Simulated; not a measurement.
Worked example: zone-centre phonon calculation of TlBr (Fm-3m, 2 atoms in the cell).

Method of the run: LDA (PW92), default PAW files made with PBE (plane waves).

```yaml
crystal:
  lattice:
    - [0.00000, 3.33201, 3.33201]
    - [3.33201, 0.00000, 3.33201]
    - [3.33201, 3.33201, 0.00000]
  atoms:
    - { symbol: Tl, position: [0.00000, 0.00000, 0.00000] }
    - { symbol: Br, position: [0.50000, 0.50000, 0.50000] }
```

Reference input (self-consistent single point, DFT, LDA (PW92), plane waves, default PAW files made with PBE): basis.ecutwfc = 30.9 Ry; kpoints.mp_grid.grid = 7 7 7; hamiltonian.xc = lda; hamiltonian.pseudopotentials = {kind: paw} (the program's default PAW files); scf.occupations.method = fermi_dirac; scf.occupations.width = 0.0015 Ry. This run's input differs from it in these lines:

Input:
```diff
@@ -10,3 +10,3 @@
 basis:
-  ecutwfc: 30.9 Ry
+  ecutwfc: 15.4 Ry
 kpoints:
@@ -20,8 +20,7 @@
   occupations:
-    method: fermi_dirac
-    width: 0.0015 Ry
-output:
-  forces: true
-  eigenvalues: true
-  stress: true
+    method: fixed
+phonons:
+  method: dfpt
+  dielectric: true
+  rigid_motions: translations
```

Output (repeated stretches shortened):

```
SCF iter   1: F=—  HF=-13838.081826 eV  |F-HF|=—  |Δ(HF+E_count)|=         —  Δρ=3.48e-2  dr2=5.37e-1  ethr=1.77e-3  ⟨swp⟩=4.5  Hψ=2687  notcnv=0  defer=43
all-band conjugate gradients solve this SCF's bands
preconditioner: auto → none
SCF iter   2: F=—  HF=-13837.773889 eV  |F-HF|=—  |Δ(HF+E_count)|=   3.08e-1  Δρ=9.83e-3  dr2=2.44e-2  ethr=1.77e-3  ⟨swp⟩=2.0  Hψ=1346  notcnv=0  defer=54
SCF iter   3: F=—  HF=-13837.761056 eV  |F-HF|=—  |Δ(HF+E_count)|=   1.28e-2  Δρ=3.38e-3  dr2=3.05e-3  ethr=1.22e-4  ⟨swp⟩=3.0  Hψ=1046  notcnv=0  defer=68
   [... lines left out ...]
SCF iter   5: F=—  HF=-13837.759917 eV  |F-HF|=—  |Δ(HF+E_count)|=   4.65e-4  Δρ=1.50e-4  dr2=1.09e-5  ethr=7.15e-6  ⟨swp⟩=2.0  Hψ=952  notcnv=0  defer=72
SCF iter   6: F=—  HF=-13837.759921 eV  |F-HF|=—  |Δ(HF+E_count)|=   3.22e-6  Δρ=4.58e-6  dr2=2.22e-8  ethr=5.46e-8  ⟨swp⟩=1.7  Hψ=700  notcnv=0
SCF iter   7: F=—  HF=-13837.759921 eV  |F-HF|=—  |Δ(HF+E_count)|=   1.72e-7  Δρ=7.43e-7  dr2=2.44e-10  ethr=1.11e-10  ⟨swp⟩=2.4  Hψ=955  notcnv=0
SCF iter   8: F=-13837.759921 eV  HF=-13837.759921 eV  |F-HF|=1.09e-11  |Δ(HF+E_count)|=  5.09e-11  Δρ=4.15e-8  dr2=1.07e-12  ethr=1.00e-12  ⟨swp⟩=7.4  Hψ=3214  notcnv=0
SCF 1 converged in 8 iterations: F = -13837.759921 eV  dr2 = 1.07e-12
DFPT response loops at Γ: preconditioner auto → none (the input reference at scf.mixing.eps_inf says where Resta's filter doesn't serve); β = 0.50 …
── the response to a field inside a basis, on 8×8×8 k-points: an SCF that follows is theirs, and a resumed run solves both again ──
Crystal: 2 atoms, lattice volume = 73.986 Å³
Bands: 11, of which v1, the nominal top of the filled ones, is band 10 counted from 1 (9 counted from 0)
k-points: 60 of 512 (irreducible under 12 space group operations)
Initial density: handed on by an earlier stage of this run
Initial wavefunctions: pseudopotential atomic-orbital guess (no wavefunctions were taken with the density)
Eigensolver: Dense (60 Hₖ)
   [... lines left out ...]
Free energy (F): -13837.759921 eV
Fermi energy:    3.245151 eV
   [... lines left out ...]
        100.67      1             1.4080
  optical modes at Γ + LO–TO along q̂ = [0.0000, 1.0000, 0.0000]:
      ω (cm⁻¹)  modes    IR ((D/Å)²/amu)
         46.58      2             2.8160
        100.67      1             1.4080
  optical modes at Γ + LO–TO along q̂ = [0.0000, 0.0000, 1.0000]:
      ω (cm⁻¹)  modes    IR ((D/Å)²/amu)
         46.58      2             2.8160
        100.67      1             1.4080
```

The run's two SCFs took 14 iterations in all, 8 of them in the first.

Summary of the result:
```
Item                                                                                                   Result
----------------------------------------------------------------------------------------  -------------------
Free energy E − TS (on the zero of these files)                                                -13837.7599 eV
Top of the valence band (on the code's own zero)                                                      3.25 eV
Gap on the k-point mesh                                                                               2.36 eV
Zone-centre frequencies (cm⁻¹; negative means imaginary)                                  0, 0, 0, 47, 47, 47
ε∞ at this k-point mesh, which may be far from converged in small-gap cells (xx, yy, zz)     5.10, 5.10, 5.10
Born charges at this mesh (mean of the diagonal, e)                                         Tl 1.87, Br -1.87
```

This is the rock-salt form of TlBr; at ambient conditions the compound has the CsCl structure. The starting cell comes from a database of computed structures (which also holds hypothetical and non-ambient phases and stackings), without a prior relaxation at this level. Its lattice was rescaled by up to half a per cent. Spin-orbit coupling is off. The cutoff lies below the one recommended for these files, and the results aren't converged with it: at 30.9 Ry the gap on the same k-point mesh is 2.20 eV. The frequencies listed for the zone centre hold no LO-TO term.

Cost on one core of a shared machine: roughly 90 s.
